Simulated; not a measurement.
For SiO2 (seifertite, the high-pressure α-PbO2-type phase, here at zero pressure; Pbcn, No. 60; cell taken from a computed entry), LDA (plane waves, PAW) gives:

| Property | Result |
|---|---|
| electronic dielectric constant ε∞ | 3.50 |
| Voigt–Reuss–Hill shear modulus | 234 GPa |

Question: What does PBEsol (plane waves, PAW) give for the same quantities?

Answer: 
- high-frequency dielectric constant: 3.55 (goes up by 1.4 %)
- Voigt–Reuss–Hill shear modulus: 221 GPa (drops by 5.6 %)

Changes are worked out from the printed values.

Unless a cell is named, each level is at its own relaxed cell (LDA 7.52, PBEsol 7.71 Å³/atom).

Caveats: the relaxation kept the start's symmetry, but phonons at Γ and X show no imaginary modes and the cell is mechanically stable (LDA, PBEsol). The program's density-functional and Hartree–Fock values are scalar-relativistic unless marked +SOC, with PAW data made under PBE.
